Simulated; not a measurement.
Several settings converged on the (110) slab of CsI (cut from a parent of space group no. 221; 6 atoms in the cell)

```
CELL_PARAMETERS angstrom
      4.55629     0.00000     0.00000
      0.00000     6.44357     0.00000
      0.00000     0.00000    20.44348
ATOMIC_POSITIONS crystal
  Cs 0.00000 0.50000 0.34241
  I  0.50000 0.00000 0.34241
  Cs 0.00000 0.00000 0.50000
  I  0.50000 0.50000 0.50000
  Cs 0.00000 0.50000 0.65759
  I  0.50000 0.00000 0.65759
```

Base method: PBEsol, default PAW files made with PBE (plane waves).

Base settings: basis.ecutwfc = 420 eV; kpoints.mp_grid.grid = 4 3 1; hamiltonian.xc = pbesol; hamiltonian.pseudopotentials = {kind: paw} (the program's default PAW files); scf.occupations.method = fermi_dirac; scf.occupations.width = 0.01 eV.

The count of work is k-points × plane waves × bands × iterations; it is no time. Core times come from one kind of shared machine, to one figure; runs under 30 s give none.

**The k-point mesh**

Only quantities that move along the ladder and can be compared are tabulated.

```csv
kpoints.mp_grid.grid,free energy less the last step's (meV/atom),largest difference of a force vector from the last step's (eV/Å),gap on the mesh (eV),count of work / last
2 1 1,15.53,0.092,3.276,0.042
2 2 1,39.55,0.022,3.271,0.083
3 2 1,5.11,0.004,3.294,0.083
4 3 1,0.59,0.000,3.300,0.15
5 3 1,0.13,0.000,3.300,0.15
5 4 1,0.09,0.000,3.300,0.22
6 5 1,0.01,0.000,3.301,0.25
7 5 1,0.00,0.000,3.301,0.25
9 6 1,0.00,0.000,3.301,0.42
10 7 1,0.00,0.000,3.301,0.50
12 8 1,0.00,0.000,3.301,0.73
14 10 1,0.00,0.000,3.301,1.0
```

Coarsest kpoints.mp_grid.grid that holds the free energy within 1 meV/atom of the last step, with all finer ones: 4 3 1, at 0.15 of the last step's count of work; the step before is off by 5.1 meV/atom.

Coarsest kpoints.mp_grid.grid that holds the forces within 0.01 eV/Å of the last step, with all finer ones: 3 2 1, at 0.083 of the last step's count of work; the step before is off by 0.022 eV/Å.

**The depth of the slab**

On a (110) slab of CsI (cut from a parent of space group no. 221; 2 atoms in the cell), and deeper slabs.

Surface energy = (E_slab − N e_bulk)/2A, with e_bulk from the bulk crystal on its finest mesh (120 k-points); errors per atom of slab and bulk, whose meshes differ, grow with N.

The mesh stays at the base's, so the ladder's end is converged at best in this setting alone.

Only quantities that move along the ladder and can be compared are tabulated.

```csv
atoms,unrelaxed surface energy (J/m²),gap on the mesh (eV),count of work / last,core time / last (rough)
2,0.159,2.781,0.036,–
4,0.133,3.379,0.084,–
6,0.137,3.300,0.17,–
8,0.137,3.384,0.23,–
10,0.137,3.389,0.37,–
12,0.137,3.410,0.50,0.6
14,0.138,3.417,0.65,0.7
18,0.138,3.430,1.0,1
```

State of the gap on the mesh at the end of the ladder: still drifting one way, by 0.020 eV over the last two steps, so the last step is no safe reference.

Smallest size that holds the unrelaxed surface energy within 0.01 J/m² of the last step, with all finer ones: 4, at 0.084 of the last step's count of work; the step before is off by 0.020 J/m².

On the base run: the starting cell has typed, rounded lattice constants, without a prior relaxation at this level. The slab is cut from that crystal, and its faces are unrelaxed. Its lattice was rescaled by up to half a per cent. Spin-orbit coupling is off. Spin polarisation is off, though cut faces can carry moments; a gap of a slab can lie between surface states.

Keys are those of the program.
